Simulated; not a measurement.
Surface: Si(100) 2x1 dimer surface, one row of 4 dimers, 5 layers, bottom layer H-capped and fixed, every top atom capped by H; cell 7.7 x 15.3 Å; two neighbouring H replaced by SH; about 5 Å thick over the host's atoms, 24 atoms held; the lower dihydride is canted and the layers over it are shifted sideways by a few tenths of an Å, alike in all states. Computed with PBE-D3(BJ) (plane waves to 420 eV, PAW). k mesh 2 x 1 x 1. The slab states were run without spin polarisation. A thicker slab, a larger cell or a denser mesh can move such energies by a tenth of an eV or more. All energies are electronic energies at 0 K, without vibrations. Each state was relaxed from one prepared geometry.

End state of this step: BF3 exchanges a ligand with a surface S-H group and HF forms. Atoms near the product:

| atom | x (Å) | y (Å) | z (Å) |
|---|---|---|---|
| Si(33) | 9.337 | 12.158 | 7.631 |
| Si(35) | 4.063 | 12.184 | 7.559 |
| Si(36) | 8.714 | 10.234 | 6.424 |
| Si(38) | 4.714 | 10.226 | 6.429 |
| H(60) | 8.862 | 12.184 | 9.048 |
| H(61) | 4.603 | 12.276 | 8.971 |
| S(62) | 4.682 | 7.817 | 9.621 |
| H(63) | 5.833 | 11.344 | 9.226 |
| S(64) | 8.531 | 8.194 | 9.607 |
| B(a0) | 3.806 | 9.076 | 10.594 |
| F(a1) | 3.397 | 10.245 | 10.083 |
| F(a2) | 3.684 | 8.905 | 11.906 |
| F(a3) | 6.619 | 10.832 | 9.372 |

### Question
What energy does it take to move HF into the gas, one a cell, with the surface relaxed behind it, and what are its closest contacts before it leaves?

### Answer
0.21 eV. Its closest contacts to the rest of the cell: H(63)...H(61) 1.56 Å, F(a3)...H(61) 2.51 Å, H(63)...Si(35) 2.57 Å.
